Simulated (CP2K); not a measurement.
Input and output of a relaxation of the atoms for TlI (P4mm, 2 atoms in the cell) (CP2K).

Method: CP2K with LDA (Pade form), GPW, DZVP-MOLOPT-SR-GTH basis, GTH-PADE potentials (GTH_POTENTIALS).

The change in words: one atom moved by 0.15 angstrom; EPS_SCF: 1e-06 → 1e-07; EXTRAPOLATION: default → USE_GUESS; MAX_FORCE: default → 0.0039; RMS_FORCE: default → 0.0026. Reference geometry:
```
TlI
1.0
    4.25940     0.00000     0.00000
    0.00000     4.25940     0.00000
    0.00000     0.00000     4.25940
Tl I
1 1
Direct
  0.00000   0.00000   0.00000
  0.50000   0.50000   0.50000
```

Reference input (self-consistent single point, DFT LDA (Pade form), GPW, DZVP-MOLOPT-SR-GTH basis, GTH-PADE potentials (GTH_POTENTIALS)): CUTOFF = 500 Ry; REL_CUTOFF = 40 Ry; KPOINTS/SCHEME = MONKHORST-PACK 5 5 5; XC_FUNCTIONAL = PADE; Tl/BASIS_SET = DZVP-MOLOPT-SR-GTH-q13; Tl/POTENTIAL = GTH-PADE-q13; I/BASIS_SET = DZVP-MOLOPT-SR-GTH-q7; I/POTENTIAL = GTH-PADE-q7; METHOD = GPW; EPS_DEFAULT = 1e-10; NGRIDS = 5; SCF_GUESS = ATOMIC. This run's input differs from it in these lines:

```diff
@@ -2,3 +2,3 @@
   PROJECT bulk
-  RUN_TYPE ENERGY_FORCE
+  RUN_TYPE GEO_OPT
   PRINT_LEVEL MEDIUM
@@ -14,2 +14,3 @@
       EPS_DEFAULT 1E-10
+      EXTRAPOLATION USE_GUESS
     &END QS
@@ -22,3 +23,3 @@
       SCF_GUESS ATOMIC
-      EPS_SCF 1E-6
+      EPS_SCF 1E-7
       MAX_SCF 100
@@ -64,3 +65,3 @@
     &COORD
-      Tl       0.00000000     0.00000000     0.00000000
+      Tl       0.00000000     0.00000000     0.14999907
       I        2.12970050     2.12970050     2.12970050
@@ -83,2 +84,18 @@
 &END FORCE_EVAL
+&MOTION
+  &GEO_OPT
+    OPTIMIZER BFGS
+    MAX_ITER 60
+    MAX_FORCE 0.0039
+    RMS_FORCE 0.0026
+  &END GEO_OPT
+  &PRINT
+    &CELL ON
+    &END CELL
+    &RESTART OFF
+    &END RESTART
+    &RESTART_HISTORY OFF
+    &END RESTART_HISTORY
+  &END PRINT
+&END MOTION
```

The program printed (abridged):

```
 SCF WAVEFUNCTION OPTIMIZATION

  Step     Update method      Time    Convergence         Total energy    Change
     1 NoMix/Diag. 0.40E+00      -     0.27308717       -61.5264199898 -6.15E+01
     2 Broy./Diag. 0.40E+00      -     0.06140082       -61.6658694773 -1.39E-01
     3 Broy./Diag. 0.40E+00      -     0.03869101       -61.6092217863  5.66E-02
     4 Broy./Diag. 0.40E+00      -     0.00552620       -61.5783909782  3.08E-02
     5 Broy./Diag. 0.40E+00      -     0.00184986       -61.5681509316  1.02E-02
     6 Broy./Diag. 0.40E+00      -     0.00015604       -61.5692382515 -1.09E-03
   [... 2 lines left out ...]
     9 Broy./Diag. 0.40E+00      -     0.00000076       -61.5695626353  6.90E-05
    10 Broy./Diag. 0.40E+00      -     0.00000016       -61.5695635145 -8.79E-07
    11 Broy./Diag. 0.40E+00      -     0.00000023       -61.5695648406 -1.33E-06
    12 Broy./Diag. 0.40E+00      -     7.5701E-09       -61.5695653303 -4.90E-07
  *** SCF run converged in    12 steps ***

  Overlap energy of the core charge distribution:               0.00000000000000
  Self energy of the core charge distribution:               -111.36333029800599
  Core Hamiltonian energy:                                     30.10187497250211
  Hartree energy:                                              28.42116848316731
  Exchange-correlation energy:                                 -8.72927848800549

  Total energy:                                               -61.56956533034207

                     Mulliken Population Analysis

 #  Atom  Element  Kind  Atomic population                           Net charge
       1     Tl       1         12.963607                              0.036393
       2     I        2          7.036393                             -0.036393
   [... lines left out ...]
  Total energy:                                               -61.56956692259432
  Total energy:                                               -61.56962401299528
 ***                    GEOMETRY OPTIMIZATION COMPLETED                      ***
  Total energy:                                               -61.56962401299528
   [... lines left out ...]
                     Mulliken Population Analysis

 #  Atom  Element  Kind  Atomic population                           Net charge
       1     Tl       1         12.970812                              0.029188
       2     I        2          7.029188                             -0.029188
 # Total charge                             20.000000                  0.000000

 ENERGY| Total FORCE_EVAL ( QS ) energy [hartree]            -61.569624012995277
```

The run converged. With the cell held fixed, the atoms did not return to the cubic CsCl-type positions of the reference but moved further off centre: Tl ended at z = 0.053 and I at z = 0.482 (fractional). The values below belong to this polar structure.

Summary of the result:
Free energy E − TS: -1675.3948 eV
Top of the valence band (on the code's own zero): 2.39 eV
Gap on the k-point mesh: 2.04 eV
Pressure: -2.07 GPa
Relaxation steps: 12

The starting cell comes from a database of computed structures (which also holds hypothetical and non-ambient phases and stackings), without a prior relaxation at this level. Its lattice was rescaled by up to half a per cent. For this run, on top of that: one atom moved by 0.15 angstrom. Spin-orbit coupling is off. Values carry the incompleteness of an atom-centred basis.

Cost on one core of a shared machine: roughly 90 s.
